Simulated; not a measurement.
We consider cubic perovskite CsCaF3, described by PBEsol (plane waves, PAW).

Settings: plane-wave cutoff 520 eV, 8×8×8 k mesh, Fermi–Dirac smearing 0.01 eV, scalar-relativistic PAW data made under PBE.

Results at a series of volumes:

| V (Å³/atom) | E − E_lowest (meV/atom) |
|---|---|
| 17.058 | 12.20 |
| 17.421 | 5.20 |
| 17.784 | 1.24 |
| 18.147 | 0.00 |
| 18.510 | 1.17 |
| 18.873 | 4.48 |
| 19.236 | 9.70 |

Task: Estimate the bulk modulus and its pressure derivative from these points.

Result: V0 = 18.146 Å³/atom, B0 = 53.2 GPa, B′ = 4.8 (fit to the energies at full precision).

Measured, for comparison: bulk modulus 50.9 GPa (room temperature, not corrected to a static lattice; as tabulated in Vaitheeswaran et al. (2016), arXiv:1609.00541). Computed less measured: bulk modulus +4.5 % (against room or unstated temperature, where such soft solids are markedly softer). A static lattice is as a rule a little smaller and stiffer than an uncorrected measurement, which can account for part of this in the bulk modulus.

Note: the relaxation could not lower the start's symmetry, so the cell can be a saddle point above a distorted one.

Spin–orbit coupling is not included.

Computed values are for the static lattice.

It cost around 80 core-seconds (rough) of CPU time.
